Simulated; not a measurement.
Consider SrRuO3 (space group I4/mcm, No. 140; ferromagnetic; a cell from a computed database, its experimental status unchecked).

```xyz
10
Lattice="-2.7410 2.7410 3.9515 2.7410 -2.7410 3.9515 2.7410 2.7410 -3.9515" Properties=species:S:1:pos:R:3 pbc="T T T"
Sr     0.0000     2.7410     1.9757
Sr     2.7410     0.0000     1.9757
Ru     0.0000     0.0000     0.0000
Ru     0.0000     0.0000     3.9515
O      1.6293    -1.1117     3.9515
O      1.1117     3.8527     0.0000
O      1.1117     1.6293     3.9515
O      1.6293     1.1117     0.0000
O      0.0000     0.0000     1.9757
O      0.0000     0.0000     5.9272
```

All numbers come from DFT with PBEsol, PAW potentials and a 420 eV plane-wave cutoff, no spin-orbit coupling.

One change was made to it. Results:

```tsv
quantity	base	after
density	6.62 g/cm³	6.95 g/cm³
largest site moment	0.83 μB	0.71 μB
shortest interatomic distance	1.972 Å	1.943 Å
```

Question: Which change produced these results?
A. pressure 10 GPa
B. pressure 0.3 GPa
C. pressure −1 GPa
D. pressure −2 GPa

Answer: A, pressure 10 GPa. For comparison, the density in the other runs: pressure −1 GPa gives 6.58 g/cm³; pressure 0.3 GPa gives 6.63 g/cm³; pressure −2 GPa gives 6.55 g/cm³.

The magnetic state is the one reached from the starting moments; the real material's order can differ, and small cells can't hold many antiferromagnetic ones. Load acts through the strain it causes; cell and atoms are relaxed under it. Stability against distortions was not tested. No other phases were tried under pressure. No Hubbard U is applied, and correlation can decide whether such a compound is a metal.
